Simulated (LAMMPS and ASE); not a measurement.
Interatomic potentials scored against PBE on 6 thermal frames of NiAl (CsCl type), 54 atoms, from CHGNet MD at 1430 K and 0 GPa (started from the crystal; by its diffusion the run was solid).

Reference: DFT, PBE, plane waves, the unnamed code's default PAW set, run with the unnamed code at one k-point, whose own sampling error enters the misses (most for metals); rms force 0.96 eV/Å, static pressure 0.2 GPa, which carries the basis error of a finite cutoff. Potentials ran in LAMMPS and ASE. The frames were drawn by MD with CHGNet 0.3.0, so they lie where that potential goes, which can favour it. The MPtrj networks were trained on PBE and PBE+U, and their training set holds relaxations of crystals, many of these compositions among them. Potentials trained on another functional, or fitted to measurement, also carry the gap between that and the reference.

- CHGNet r2SCAN: CHGNet transfer-learned on r2SCAN data
- MEAM MoCoNiVFeAlCr_2nn.meam: classical MD, LAMMPS pair style meam, file MoCoNiVFeAlCr_2nn.meam
- SevenNet-l3i5: SevenNet-l3i5, trained on MPtrj
- SevenNet-0: SevenNet-0, trained on MPtrj
- CHGNet 0.3.0: CHGNet 0.3.0, trained on MPtrj (PBE and PBE+U)
- EMT: effective-medium theory as shipped with ASE
- EAM-type NiAlH_jea.eam.alloy: classical MD, LAMMPS pair style eam/alloy, file NiAlH_jea.eam.alloy

Question: Which of these can stand in for the reference forces here, and which do worse than predicting no force at all?

Answer: Best of all: SevenNet-l3i5, 11 % of the rms force. Best of those that run as cheap classical or fitted potentials: EAM-type NiAlH_jea.eam.alloy, 38 %. Within 20 %: SevenNet-l3i5, SevenNet-0, CHGNet 0.3.0. Worse than zero force: none. All, as per cent of the rms force: SevenNet-l3i5 11, SevenNet-0 14, CHGNet 0.3.0 18, EAM-type NiAlH_jea.eam.alloy 38, MEAM MoCoNiVFeAlCr_2nn.meam 43, EMT 46, CHGNet r2SCAN 56.
